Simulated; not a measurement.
# A computed series for SrTiO3: response to strain

Base system: SrTiO3 in the cubic perovskite structure (space group Pm-3m, No. 221; a = 3.936 Å). Axes: x, y, z lie along the cube axes.

Strains are applied to the cell and any free atomic positions relax; under biaxial strain the out-of-plane vector relaxes too.

Calculations: unnamed code, PBE, PAW, cutoff 420 eV, scalar-relativistic without spin-orbit coupling, earlier PAW set.

```tsv
variant	gap character	band gap	smallest direct gap	volume per atom
base	indirect, R → Γ	1.85 eV	2.20 eV	12.20 Å³
biaxial strain +0.79 %, plane normal [001], relaxed out of plane	indirect, A → Γ	[?]	2.16 eV	[?]
isotropic strain −1.14 %	indirect, R → Γ	1.91 eV	2.24 eV	11.79 Å³
isotropic strain +0.90 %	indirect, R → Γ	1.79 eV	2.16 eV	12.53 Å³
```

### Question
Some entries are withheld; estimate them.

### Answer

- biaxial strain +0.79 %, plane normal [001], relaxed out of plane, band gap: 1.80 eV
- biaxial strain +0.79 %, plane normal [001], relaxed out of plane, volume per atom: 12.33 Å³

No phonon test of stability was made. All final runs are without spin polarisation. Many cubic perovskites are stable only at high temperature; tilts and polar distortions were not tested. k-point labels follow each cell's own Brillouin zone.
